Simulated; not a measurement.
Start of a relaxation of (ZnSe)4/(CdSe)14 wurtzite (0001) superlattice on CdSe (ZnSe held in this type, which need not be the stable form):

```
CELL_PARAMETERS angstrom
      4.38280     0.00000     0.00000
     -2.19140     3.79562     0.00000
      0.00000     0.00000    62.55734
ATOMIC_POSITIONS crystal
  Zn 0.33333 0.66667 0.00000
  Se 0.33333 0.66667 0.03749
  Zn 0.66667 0.33333 0.04985
  Se 0.66667 0.33333 0.08733
  Zn 0.33333 0.66667 0.09969
  Se 0.33333 0.66667 0.13718
  Zn 0.66667 0.33333 0.14954
  Se 0.66667 0.33333 0.18703
  Cd 0.33333 0.66667 0.20121
  Se 0.33333 0.66667 0.24421
  Cd 0.66667 0.33333 0.25840
  Se 0.66667 0.33333 0.30140
  Cd 0.33333 0.66667 0.31558
  Se 0.33333 0.66667 0.35859
  Cd 0.66667 0.33333 0.37277
  Se 0.66667 0.33333 0.41577
  Cd 0.33333 0.66667 0.42995
  Se 0.33333 0.66667 0.47296
  Cd 0.66667 0.33333 0.48714
  Se 0.66667 0.33333 0.53015
  Cd 0.33333 0.66667 0.54433
  Se 0.33333 0.66667 0.58733
  Cd 0.66667 0.33333 0.60151
  Se 0.66667 0.33333 0.64452
  Cd 0.33333 0.66667 0.65870
  Se 0.33333 0.66667 0.70171
  Cd 0.66667 0.33333 0.71589
  Se 0.66667 0.33333 0.75889
  Cd 0.33333 0.66667 0.77307
  Se 0.33333 0.66667 0.81608
  Cd 0.66667 0.33333 0.83026
  Se 0.66667 0.33333 0.87326
  Cd 0.33333 0.66667 0.88745
  Se 0.33333 0.66667 0.93045
  Cd 0.66667 0.33333 0.94463
  Se 0.66667 0.33333 0.98764
```

These are PBE (plane waves to 420 eV, PAW) values and carry that method's errors. No spin–orbit coupling. Its k-point mesh 6×6×1, Fermi–Dirac width 0.01 eV.

Held fixed: cell quantities a, b, angles; free forces relaxed under 0.02 eV/Å.

**Question.** What does it relax into, and how much energy is released?

**Answer.** The energy falls by 0.266 eV, and the end has space group P3m1, which the start had and the run cannot lower.

```
CELL_PARAMETERS angstrom
      4.38280     0.00000     0.00000
     -2.19140     3.79562     0.00000
      0.00000     0.00000    62.79657
ATOMIC_POSITIONS crystal
  Zn 0.33333 0.66667 0.99727
  Se 0.33333 0.66667 0.03699
  Zn 0.66667 0.33333 0.04785
  Se 0.66667 0.33333 0.08760
  Zn 0.33333 0.66667 0.09852
  Se 0.33333 0.66667 0.13826
  Zn 0.66667 0.33333 0.14909
  Se 0.66667 0.33333 0.18876
  Cd 0.33333 0.66667 0.20291
  Se 0.33333 0.66667 0.24566
  Cd 0.66667 0.33333 0.25991
  Se 0.66667 0.33333 0.30265
  Cd 0.33333 0.66667 0.31686
  Se 0.33333 0.66667 0.35960
  Cd 0.66667 0.33333 0.37382
  Se 0.66667 0.33333 0.41656
  Cd 0.33333 0.66667 0.43078
  Se 0.33333 0.66667 0.47352
  Cd 0.66667 0.33333 0.48774
  Se 0.66667 0.33333 0.53048
  Cd 0.33333 0.66667 0.54470
  Se 0.33333 0.66667 0.58744
  Cd 0.66667 0.33333 0.60166
  Se 0.66667 0.33333 0.64440
  Cd 0.33333 0.66667 0.65863
  Se 0.33333 0.66667 0.70137
  Cd 0.66667 0.33333 0.71559
  Se 0.66667 0.33333 0.75833
  Cd 0.33333 0.66667 0.77254
  Se 0.33333 0.66667 0.81528
  Cd 0.66667 0.33333 0.82949
  Se 0.66667 0.33333 0.87224
  Cd 0.33333 0.66667 0.88644
  Se 0.33333 0.66667 0.92920
  Cd 0.66667 0.33333 0.94350
  Se 0.66667 0.33333 0.98634
```
